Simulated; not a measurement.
## A computed series for BeO: point defects

Consider a 16-atom supercell of BeO in the wurtzite structure (space group P6_3mc, No. 186; a = 2.6905 Å, c = 4.3699 Å) at its relaxed geometry.

One neutral defect a cell, atoms relaxed at fixed cell.

Computed with r2SCAN (PAW, no SOC).

```csv
case,largest displacement of a host atom from its site in the perfect cell,pressure
perfect supercell,–,0.0 GPa
Be interstitial (started 1.65 Å from the nearest host atom),0.23 Å,26.2 GPa
"O vacancy, symmetric start",0.03 Å,-3.2 GPa
Ho on a Be site,0.59 Å,44.8 GPa
```

Other magnetic orders, which the real material may have, were not ruled out. Open 4f shells without U are poorly described, and the f state was not checked. The cell is small, so the values are those of an ordered compound at a high defect concentration; dilute-limit values will differ. Defects with a symmetric start kept the site's symmetry and may sit on a saddle; the others started slightly shaken. Seeded moments were not kept for Be interstitial (started 1.65 Å from the nearest host atom) and O vacancy. No Hubbard U is applied, and correlation can decide whether such a compound is a metal.
